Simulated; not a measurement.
## (GaAs)3/(InP)9 zinc blende (110) superlattice on GaAs (the substrate's cell is 0.1 % off cubic on its mesh, so the two in-plane strains differ)

A (110) superlattice of 3 layers of GaAs and 9 of InP (both in the zinc blende type), in-plane lattice that of GaAs; the cell holds Ga3As3In9P9; the substrate's cell, relaxed on its own mesh, departs from cubic by 0.1 %.

Computed with PBE (plane waves to 420 eV, PAW). Spin–orbit coupling is left out; PBE gaps are too small against experiment. Its k-point mesh 8×6×2, Fermi–Dirac width 0.01 eV.

```
Property                                                                                         Result
----------------------------------------------------------------------  -------------------------------
period                                                                                          25.54 Å
in-plane lattice vector                                                                         4.064 Å
strain of bulk InP held on this lattice, in plane and along the normal  -3.55 and -3.64 %, then +2.76 %
PBE gap of the superlattice over the mesh and listed points off it                              0.40 eV
```

```yaml
crystal:
  lattice:
    - [4.06417, 0.00000, 0.00000]
    - [0.00000, 5.74176, 0.00000]
    - [0.00000, 0.00000, 25.54294]
  atoms:
    - { symbol: Ga, position: [0.00000, 0.98006, 0.00004] }
    - { symbol: As, position: [0.50000, 0.22577, 0.00138] }
    - { symbol: Ga, position: [0.50000, 0.47860, 0.07963] }
    - { symbol: As, position: [0.00000, 0.72713, 0.07963] }
    - { symbol: Ga, position: [0.00000, 0.98006, 0.15921] }
    - { symbol: As, position: [0.50000, 0.22577, 0.15787] }
    - { symbol: In, position: [0.50000, 0.49897, 0.24137] }
    - { symbol: P, position: [0.00000, 0.76356, 0.23889] }
    - { symbol: In, position: [0.00000, 0.00127, 0.32435] }
    - { symbol: P, position: [0.50000, 0.26352, 0.32616] }
    - { symbol: In, position: [0.50000, 0.50207, 0.41065] }
    - { symbol: P, position: [0.00000, 0.76408, 0.40960] }
    - { symbol: In, position: [0.00000, 0.00150, 0.49462] }
    - { symbol: P, position: [0.50000, 0.26330, 0.49510] }
    - { symbol: In, position: [0.50000, 0.50211, 0.57963] }
    - { symbol: P, position: [0.00000, 0.76396, 0.57963] }
    - { symbol: In, position: [0.00000, 0.00150, 0.66463] }
    - { symbol: P, position: [0.50000, 0.26330, 0.66416] }
    - { symbol: In, position: [0.50000, 0.50207, 0.74860] }
    - { symbol: P, position: [0.00000, 0.76408, 0.74965] }
    - { symbol: In, position: [0.00000, 0.00127, 0.83490] }
    - { symbol: P, position: [0.50000, 0.26352, 0.83309] }
    - { symbol: In, position: [0.50000, 0.49897, 0.91788] }
    - { symbol: P, position: [0.00000, 0.76356, 0.92036] }
```
